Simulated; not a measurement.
System: In2Si2O7 (Fd-3m, No. 227, 22 atoms in the cell; start mp-19784). Method: r²SCAN+SOC (plane waves, PAW).

Numerical settings: plane-wave cutoff 560 eV, 6×6×6 k mesh, Fermi–Dirac smearing 0.01 eV, PAW data made under PBE.

Cell (relaxed with PBEsol):

In$_{2}$O$_{7}$Si$_{2}$ is modelled in the cubic space group Fd-3m, origin choice 1 (No. 227), Pearson symbol cF88. Cell: a = 9.4471 Å, b = 9.4471 Å, c = 9.4471 Å, α = 90.00°, β = 90.00°, γ = 90.00°. In on 16d is surrounded by 2 O at 2.045 Å and 6 O at 2.374 Å. Si on 16c has 6 O at 1.801 Å (octahedral). O1 on 48f has 2 Si at 1.801 Å and 2 In at 2.374 Å. O2 on 8b is coordinated by 4 In at 2.045 Å (tetrahedral). (Neighbours: up to the widest gap in distance over summed covalent radii, below 1.35, at either atom; cation-cation and far metal-metal contacts left out.)
(The calculation used a cell of 22 atoms; values per cell refer to that cell.)

Predict the band gap.


* **band gap**: 2.65 eV (on the SCF k mesh)

Note: cell and atoms aren't relaxed at this level (largest force component 0.08 eV/Å, pressure -1.4 GPa).

Computing time: around 8 core-minutes (rough).

A start named mp-… is a Materials Project structure, which need not be a measured phase.
